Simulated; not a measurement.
Start of a relaxation of polar orthorhombic HfO2 with Ta and N, 48 sites, prepared with a machine-learned potential:

```xyz
48
Lattice="10.5877 0.0000 0.0000 0.0000 10.1382 0.0000 0.0000 0.0000 5.1012" Properties=species:S:1:pos:R:3 pbc="T T T"
Ta     2.8064     3.7786     1.3129
Hf     2.8173     8.7815     1.3255
Hf     8.1136     3.7312     1.3617
Hf     8.1259     8.7877     1.3431
Hf     5.1330     3.7131     3.8937
Hf     5.1143     8.7841     3.8844
Hf    10.4131     3.7718     3.9263
Hf    10.4229     8.7982     3.8821
Hf     2.4741     1.3307     3.8793
Hf     2.4579     6.3955     3.8811
Hf     7.7800     1.3393     3.9092
Hf     7.7567     6.4212     3.8969
Hf     0.1749     1.3436     1.3342
Hf     0.1837     6.4173     1.3342
Hf     5.4815     1.3187     1.3682
Hf     5.4642     6.4200     1.3398
O      4.5687     4.7182     0.6098
O      4.5608     9.8392     0.5482
O      9.8302     4.7659     0.5804
O      9.8699     9.8208     0.5685
O      3.3630     4.7240     3.0480
O      3.3785     9.8090     3.1106
O      8.6453     4.7560     3.1370
O      8.6871     9.8313     3.1187
O      0.7322     0.3541     3.1283
O      0.6998     5.4239     3.1342
O      6.0460     0.2945     3.1207
O      5.9965     5.3911     3.1340
O      1.9256     0.3151     0.5703
N      1.9286     5.2730     0.5559
O      7.2275     0.3151     0.5799
O      7.1951     5.3807     0.5741
O      1.5410     2.7307     2.5379
O      1.4373     7.7946     2.5995
O      6.7752     2.6909     2.6125
O      6.7439     7.7639     2.5946
O      1.1623     2.6688     0.0114
O      1.2069     7.7667     0.0425
O      6.4441     2.6732     0.0528
O      6.4873     7.7767     0.0500
O      3.7586     2.4453     0.0794
O      3.8505     7.4278     0.0377
O      9.1106     2.3790     0.0632
O      9.1356     7.4444     0.0415
O      4.1473     2.3288     2.6438
O      4.0972     7.4321     2.5879
O      9.4458     2.4027     2.6108
O      9.3880     7.4462     2.5997
```

Computed with PBE (plane waves to 420 eV, PAW). No spin–orbit coupling; the runs are not spin-polarised. Its k-point mesh 2×2×4, Fermi–Dirac width 0.01 eV.

Held fixed: nothing of the cell; free forces relaxed under 0.03 eV/Å.

Question: What does it relax into, and how much energy is released?

Answer: The energy falls by 0.084 eV, and the end has space group P1.

```xyz
48
Lattice="10.5978 -0.0132 0.0116 -0.0127 10.1280 0.0000 0.0056 0.0000 5.0949" Properties=species:S:1:pos:R:3 pbc="T T T"
Ta     2.7950     3.8097     1.3058
Hf     2.8112     8.7733     1.3152
Hf     8.1151     3.7076     1.3420
Hf     8.1199     8.7631     1.3280
Hf     5.1371     3.6888     3.8820
Hf     5.1153     8.7617     3.8699
Hf    10.4250     3.7236     3.8991
Hf    10.4258     8.7686     3.8660
Hf     2.4906     1.3550     3.8618
Hf     2.4566     6.3977     3.8610
Hf     7.7902     1.3290     3.8898
Hf     7.7733     6.4044     3.8777
Hf     0.1786     1.3463     1.3141
Hf     0.1838     6.4038     1.3064
Hf     5.4720     1.3272     1.3592
Hf     5.4646     6.4095     1.3301
O      4.5854     4.6874     0.6246
O      4.5661     9.8023     0.5723
O      9.8467     4.7165     0.6000
O      9.8787     9.7782     0.5902
O      3.3548     4.6915     3.0664
O      3.3595     9.7770     3.1359
O      8.6453     4.7108     3.1534
O      8.6704     9.7820     3.1394
O      0.7296     0.3700     3.1353
O      0.6810     5.4338     3.1594
O      6.0385     0.3104     3.1392
O      5.9891     5.3950     3.1575
O      1.9421     0.3316     0.5859
N      1.9443     5.3111     0.5956
O      7.2415     0.3270     0.6058
O      7.2132     5.3886     0.6000
O      1.4963     2.7699     2.5458
O      1.4190     7.7999     2.5889
O      6.7488     2.7044     2.6208
O      6.7263     7.7650     2.5999
O      1.1877     2.6878     0.0238
O      1.2150     7.7824     0.0346
O      6.4807     2.6873     0.0655
O      6.5046     7.7783     0.0560
O      3.7797     2.4255     0.0953
O      3.8605     7.3905     0.0465
O      9.1420     2.3364     0.0682
O      9.1573     7.4016     0.0466
O      4.1222     2.2956     2.6551
O      4.0772     7.4009     2.5920
O      9.4145     2.3478     2.6137
O      9.3725     7.3992     2.5991
```
